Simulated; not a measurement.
Starting structure for H on the (100) surface of silicon (p(2x2) alternately buckled dimers; a constructed slab, bottom: dihydride, held), one in a cell of 60 Å², started at the site 'hollow Si-Si-Si-Si over Si at depth 3.0 Å'.

```
CELL_PARAMETERS angstrom
      7.73575     0.00000     0.00000
      0.00000     7.73575     0.00000
      0.00000     0.00000    30.00000
ATOMIC_POSITIONS crystal
  Si 0.25000 0.00000 0.35325
  Si 0.75000 0.00000 0.35325
  Si 0.25000 0.50000 0.35325
  Si 0.75000 0.50000 0.35325
  Si 0.25000 0.25000 0.39883
  Si 0.75000 0.25000 0.39883
  Si 0.25000 0.75000 0.39883
  Si 0.75000 0.75000 0.39883
  Si 0.99745 0.25008 0.44428
  Si 0.50255 0.24992 0.44428
  Si 0.99745 0.74992 0.44428
  Si 0.50255 0.75008 0.44428
  Si 0.99072 0.00000 0.48972
  Si 0.50249 0.00000 0.48983
  Si 0.99751 0.50000 0.48983
  Si 0.50928 0.50000 0.48972
  Si 0.24575 0.00000 0.53172
  Si 0.74572 0.00000 0.53876
  Si 0.25425 0.50000 0.53172
  Si 0.75428 0.50000 0.53876
  Si 0.25000 0.25000 0.57617
  Si 0.75000 0.25000 0.58573
  Si 0.25000 0.75000 0.57617
  Si 0.75000 0.75000 0.58573
  Si 0.01388 0.23498 0.62742
  Si 0.48612 0.26502 0.62742
  Si 0.01388 0.76502 0.62742
  Si 0.48612 0.73498 0.62742
  Si 0.08215 0.00000 0.67655
  Si 0.36983 0.00000 0.65093
  Si 0.13017 0.50000 0.65093
  Si 0.41785 0.50000 0.67655
  H  0.39698 0.00000 0.32167
  H  0.10302 0.00000 0.32167
  H  0.89698 0.00000 0.32167
  H  0.60302 0.00000 0.32167
  H  0.39698 0.50000 0.32167
  H  0.10302 0.50000 0.32167
  H  0.89698 0.50000 0.32167
  H  0.60302 0.50000 0.32167
  H  0.22599 0.23849 0.70255
```

Computed with PBE (plane waves to 420 eV, PAW).

Model: 41-atom slab, 10.6 Å thick at the start with caps and adatoms under the adsorbate (thin: gaps and levels are the slab's own), 3x3x1 mesh, Fermi-Dirac 0.01 eV, dipole correction, 20 atoms held, the rest relaxed; no symmetry held; spin-polarised, no spin-orbit, no U, no dispersion correction. Held atoms (counted from 1): 1, 2, 3, 4, 5, 6, 7, 8, 9, 10, 11, 12, 33, 34, 35, 36, 37, 38, 39, 40.

Question: Which atoms move most when this structure relaxes, how far, and what energy is gained?

Answer: the energy falls by 2.46 eV. The run ends with a moment of 0.3 μB a cell, a value that depends on the mesh. At the end it is bonded to Si. In PBE it is, or lies within 0.03 eV of, the lowest of the starts that converged. Moves over a fifth of the largest (Å, atoms counted from 1):

| atom | Δx | Δy | Δz |
|---|---|---|---|
| H41 | -1.44 | -1.85 | 0.35 |

Path of the relaxation:

| step | E − E_final (eV) | largest force component (eV/Å) |
|---|---|---|
| 1 | 2.460 | 0.900 |
| 3 | 1.844 | 1.060 |
| 6 | 1.008 | 0.821 |
| 8 | 0.562 | 0.717 |
| 10 | 0.281 | 0.577 |
| 12 | 0.120 | 0.215 |
| 15 | 0.005 | 0.129 |
| 17 | 0.000 | 0.019 |
